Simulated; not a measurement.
## Carrier properties of LiNbO$_{3}$ (R-3c)

Input:

```xyz
10
Lattice="2.5912 1.4960 4.5491 -2.5912 1.4960 4.5491 0.0000 -2.9921 4.5491" Properties=species:S:1:pos:R:3 pbc="T T T"
Li     0.0000     0.0000     3.4118
Li     0.0000     0.0000    10.2355
Nb     0.0000     0.0000     6.8237
Nb     0.0000     0.0000     0.0000
O     -0.6239    -1.4960     5.6864
O      0.6239     1.4960     7.9609
O      1.6076     0.2077     5.6864
O     -1.6076    -0.2077     7.9609
O     -0.9836     1.2884     5.6864
O      0.9836    -1.2884     7.9609
```

Calculation: PBEsol, rigid bands (plane waves, PAW, scalar-relativistic). How the cell was made: cell and atoms relaxed with PBEsol.

```json
{
 "band_gap": "2.55 eV",
 "electron conductivity mass (300 K, dilute)": "0.71 (x), 0.71 (y), 0.47 (z) mₑ",
 "hole conductivity mass (300 K, dilute)": "2.8 (x), 2.8 (y), 2.5 (z) mₑ",
 "effective density of states N_c (300 K)": "9.6e19 cm⁻³",
 "effective density of states N_v (300 K)": "5.4e20 cm⁻³",
 "density_of_states_mass_electrons": "2.4 mₑ",
 "density_of_states_mass_holes": "7.7 mₑ",
 "Seebeck coefficient, n-type 1e19 cm⁻³, 300 K": "-421 μV/K",
 "best n-type power factor at 300 K for τ = 10 fs (best axis; densities from 1e16 to 1e21 cm⁻³ tried, whether or not they can be reached)": "42 μW/(cm·K²) at 3e20 cm⁻³",
 "Seebeck coefficient, p-type 1e19 cm⁻³, 300 K": "546 μV/K"
}
```

Rigid bands; masses and Seebeck coefficients take one relaxation time τ for all states and one kind of carrier; polarons and phonon drag are left out. Spin-orbit coupling is left out; where it splits the top of the valence band, N_v and the p-type Seebeck coefficient come out somewhat high without it.

LiNbO3 (R-3c) is not the form stable at room temperature and pressure; it is a metastable, high-pressure, high- or low-temperature or hypothetical form.
